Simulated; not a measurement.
A 95-atom cell of Er on the Zn site + O vacancy in wurtzite ZnO, charge +1, off equilibrium (a step of a relaxation). Calculation: PBE, PAW (plane waves to 420 eV). 2×2×2 shifted k-points, spin-polarised from a moment of 3 μB. The relaxation began from host sites, with small random moves.

```
95
Lattice="9.838 0.000 0.000 0.000 11.360 0.000 0.000 0.000 10.588" Properties=species:S:1:pos:R:3 pbc="T T T"
Er     0.000     1.893     5.271
Zn     0.001     3.848     2.561
Zn     1.684     0.914     2.559
Zn     1.680     4.802     5.307
O     -0.001     1.893     2.081
O      0.000     3.893     4.606
O      1.732     0.890     4.607
O      1.656     4.747     1.995
Zn     0.006     1.890    10.635
Zn     0.005     3.655     8.006
Zn     1.545     1.013     8.001
Zn     1.657     4.748    10.574
O      0.002     3.779     9.985
O      1.638     0.948     9.978
O      1.598     4.686     7.304
Zn     0.002     7.581     5.286
Zn     0.002     9.453     2.625
Zn     1.649     6.644     2.628
Zn     1.674    10.344     5.294
O      0.002     7.567     1.996
O     -0.001     9.486     4.645
O      1.648     6.651     4.644
O      1.642    10.393     1.992
Zn     0.003     7.568    10.576
Zn     0.012     9.478     7.943
Zn     1.630     6.618     7.936
Zn     1.644    10.391    10.571
O      0.003     7.588     7.286
O      0.002     9.463     9.936
O      1.640     6.625     9.931
O      1.624    10.486     7.295
Zn     3.338     1.897     5.303
Zn     3.285     3.796     2.626
Zn     4.918     0.935     2.626
Zn     4.919     4.735     5.293
O      3.292     1.903     1.994
O      3.267     3.779     4.652
O      4.922     0.934     4.642
O      4.919     4.734     2.002
Zn     3.295     1.900    10.572
Zn     3.277     3.783     7.950
Zn     4.917     0.938     7.939
Zn     4.920     4.747    10.581
O      3.242     1.880     7.303
O      3.284     3.788     9.942
O      4.920     0.945     9.933
O      4.922     4.720     7.292
Zn     3.300     7.569     5.293
Zn     3.292     9.452     2.624
Zn     4.918     6.631     2.628
Zn     4.917    10.397     5.293
O      3.285     7.572     1.987
O      3.296     9.450     4.636
O      4.920     6.608     4.641
O      4.919    10.416     1.990
Zn     3.282     7.574    10.568
Zn     3.267     9.479     7.932
Zn     4.920     6.632     7.936
Zn     4.917    10.405    10.570
O      3.270     7.574     7.294
O      3.279     9.467     9.928
O      4.920     6.627     9.932
O      4.923    10.412     7.289
Zn     6.502     1.901     5.307
Zn     6.551     3.796     2.628
Zn     8.151     0.912     2.563
Zn     8.162     4.800     5.303
O      6.545     1.903     1.996
O      6.571     3.779     4.653
O      8.109     0.888     4.611
O      8.182     4.747     1.998
Zn     6.542     1.905    10.575
Zn     6.567     3.785     7.948
Zn     8.288     0.996     8.009
Zn     8.184     4.749    10.576
O      6.610     1.877     7.308
O      6.556     3.790     9.942
O      8.203     0.948     9.986
O      8.248     4.683     7.303
Zn     6.542     7.565     5.293
Zn     6.544     9.452     2.623
Zn     8.192     6.646     2.630
Zn     8.162    10.336     5.297
O      6.553     7.571     1.987
O      6.538     9.448     4.637
O      8.194     6.653     4.642
O      8.196    10.389     1.995
Zn     6.557     7.572    10.569
Zn     6.571     9.473     7.934
Zn     8.217     6.616     7.937
Zn     8.199    10.387    10.573
O      6.575     7.570     7.295
O      6.560     9.466     9.930
O      8.201     6.628     9.932
O      8.220    10.476     7.298
```

Question: Which atoms (counted from 1) feel the largest forces, and how much energy is released by the end of this relaxation?

Answer: 
| atom | Fx | Fy | Fz | size (eV/Å) |
|---|---|---|---|---|
| Zn11 | -0.08 | 0.08 | -0.16 | 0.20 |
| Zn74 | 0.08 | 0.08 | -0.14 | 0.18 |
| Zn10 | 0.00 | -0.08 | -0.14 | 0.17 |
Relaxation lowers the energy by 0.023 eV.
